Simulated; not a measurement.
Step 4 of a relaxation of a melt-quenched model of amorphous Ti$_{20}$O$_{41}$Ba. It is a model cell: composition and starting density were chosen by hand, and all elements were melted together.

```
CELL_PARAMETERS angstrom
      9.25939     0.13504    -0.11433
      0.13504     9.24591     0.22093
     -0.11433     0.22093     9.08529
ATOMIC_POSITIONS crystal
  Ti 0.10683 0.69849 0.83778
  Ti 0.71946 0.61034 0.79643
  Ti 0.92007 0.29591 0.72247
  Ti 0.86193 0.70664 0.12304
  Ti 0.88944 0.91822 0.64099
  Ti 0.98704 0.62218 0.50094
  Ti 0.02266 0.21917 0.41221
  Ti 0.58819 0.74909 0.52304
  Ti 0.34547 0.62448 0.34639
  Ti 0.21877 0.91642 0.43483
  Ti 0.32888 0.29286 0.12392
  Ti 0.25348 0.40869 0.60235
  Ti 0.53068 0.27324 0.88098
  Ti 0.32146 0.88066 0.06249
  Ti 0.00345 0.06772 0.11717
  Ti 0.59116 0.39273 0.58811
  Ti 0.59041 0.91098 0.89074
  Ti 0.93857 0.37646 0.05381
  Ti 0.60013 0.47365 0.23285
  Ti 0.21573 0.05825 0.78186
  O  0.58997 0.47082 0.82352
  O  0.56475 0.64795 0.31633
  O  0.89821 0.65962 0.33063
  O  0.57942 0.76319 0.73052
  O  0.34221 0.24410 0.93204
  O  0.26373 0.73328 0.94678
  O  0.71549 0.26573 0.69275
  O  0.12469 0.35194 0.10629
  O  0.93186 0.11455 0.56123
  O  0.41449 0.51955 0.53028
  O  0.72256 0.72857 0.96600
  O  0.06246 0.82222 0.50096
  O  0.78407 0.49505 0.14003
  O  0.00495 0.64391 0.01748
  O  0.16936 0.56948 0.43103
  O  0.62663 0.34849 0.39003
  O  0.24947 0.03192 0.58406
  O  0.51983 0.87291 0.08282
  O  0.17084 0.55293 0.72212
  O  0.54770 0.32880 0.08566
  O  0.90970 0.70018 0.69491
  O  0.77520 0.95273 0.77884
  O  0.07788 0.90309 0.77409
  O  0.37936 0.47866 0.22282
  O  0.88578 0.44858 0.84765
  O  0.39405 0.96751 0.84282
  O  0.25814 0.79776 0.23906
  O  0.62159 0.10129 0.94247
  O  0.10112 0.05774 0.30996
  O  0.95492 0.40565 0.54932
  O  0.19839 0.29726 0.44802
  O  0.88197 0.91663 0.13468
  O  0.39645 0.80820 0.47363
  O  0.92177 0.19675 0.96460
  O  0.69692 0.57148 0.58088
  O  0.42823 0.29572 0.67807
  O  0.16425 0.01786 0.01045
  O  0.90393 0.23518 0.23712
  O  0.36406 0.12810 0.21533
  O  0.72668 0.87814 0.49281
  O  0.12421 0.24176 0.74109
  Ba 0.64585 0.08048 0.24857
```

Computed with PBE, scalar-relativistic without spin-orbit coupling (plane waves to 420 eV, PAW). Sampling: the zone centre alone; Fermi-Dirac width 0.02 eV; no spin polarisation.

### Question
List the forces that the calculation returns.

### Answer

```
atom     Fx     Fy     Fz
----  -----  -----  -----
Ti1   -0.47  -0.19  -0.36
Ti2    0.33  -0.02   0.01
Ti3   -0.06   0.02  -0.07
Ti4   -0.12   0.18   0.32
Ti5    0.21  -0.15  -0.35
Ti6    0.21  -0.03   0.14
Ti7   -0.08  -0.18   0.04
Ti8    0.34  -0.09  -0.03
Ti9   -0.45   0.22   0.26
Ti10  -0.58   0.11  -0.09
Ti11   0.22   0.28   0.32
Ti12   0.20   0.08  -0.16
Ti13   0.11  -0.14   0.37
Ti14  -0.21   0.03  -0.23
Ti15  -0.26  -0.08  -0.02
Ti16  -0.19   0.04  -0.01
Ti17   0.28   0.32  -0.11
Ti18  -0.08  -0.22   0.02
Ti19   0.18  -0.68  -0.63
Ti20  -0.03  -0.19  -0.09
O21   -0.03   0.08   0.12
O22   -0.03   0.39   0.26
O23   -0.26   0.06  -0.32
O24   -0.13   0.12  -0.12
O25   -0.04  -0.06  -0.55
O26    0.51   0.05   0.26
O27    0.18  -0.10   0.01
O28   -0.03   0.11   0.00
O29    0.03   0.08  -0.08
O30    0.08  -0.05   0.05
O31   -0.11  -0.06  -0.15
O32    0.33   0.15  -0.08
O33   -0.03   0.19  -0.06
O34    0.30  -0.07  -0.13
O35    0.03  -0.03   0.01
O36    0.02  -0.20   0.17
O37    0.03   0.07   0.10
O38   -0.19  -0.15   0.09
O39   -0.06   0.14   0.12
O40    0.04   0.36   0.04
O41   -0.02   0.01   0.09
O42   -0.36   0.06   0.33
O43    0.07   0.04   0.02
O44    0.04   0.09  -0.13
O45   -0.05  -0.03  -0.01
O46   -0.02  -0.13   0.11
O47    0.12  -0.03   0.06
O48   -0.09   0.07  -0.25
O49   -0.01  -0.05   0.19
O50   -0.01   0.01   0.07
O51    0.00   0.00   0.10
O52    0.17  -0.14  -0.04
O53    0.22  -0.08   0.01
O54   -0.03   0.16   0.00
O55   -0.09  -0.01   0.01
O56    0.07   0.04  -0.20
O57    0.12  -0.07   0.08
O58    0.01  -0.02   0.04
O59    0.18  -0.37   0.32
O60   -0.30   0.06  -0.04
O61   -0.02   0.01   0.05
Ba62  -0.20  -0.04   0.12
```
(forces in eV/Å)
